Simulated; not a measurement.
**Response to strain and stress in AlSb**

Start from AlSb in the zinc blende structure (space group F-43m, No. 216).

```
AlSb
1.0
    0.00000     3.07852     3.07852
    3.07852     0.00000     3.07852
    3.07852     3.07852     0.00000
Sb Al
1 1
Cartesian
  4.61778   4.61778   4.61778
  0.00000   0.00000   0.00000
```

Cartesian axes are those of the cell as printed.

Strains are applied to the cell and any free atomic positions relax; under biaxial strain the out-of-plane vector relaxes too; under stress the whole cell relaxes.

The values are results of plane-wave PAW DFT at the PBEsol level (unnamed code 420 eV), no SOC, not measurements.

Candidates:
(a) uniaxial stress, 0.5 GPa tension along x
(b) biaxial strain −1.51 %, plane normal [001], relaxed out of plane
(c) isotropic strain −2.18 %
(d) biaxial strain −4.27 %, plane normal [001], relaxed out of plane
(e) biaxial strain −1.86 %, plane normal [111], relaxed out of plane

Notes on the quantities. energy relative to the base: free energy F.

### Question
Order them by energy relative to the base, highest first.

### Answer
(d) biaxial strain −4.27 %, plane normal [001], relaxed out of plane (+29 meV/atom), (c) isotropic strain −2.18 % (+23 meV/atom), (e) biaxial strain −1.86 %, plane normal [111], relaxed out of plane (+7.6 meV/atom), (b) biaxial strain −1.51 %, plane normal [001], relaxed out of plane (+3.5 meV/atom), (a) uniaxial stress, 0.5 GPa tension along x (+0.4 meV/atom)

Stability under load was not tested beyond the relaxation.
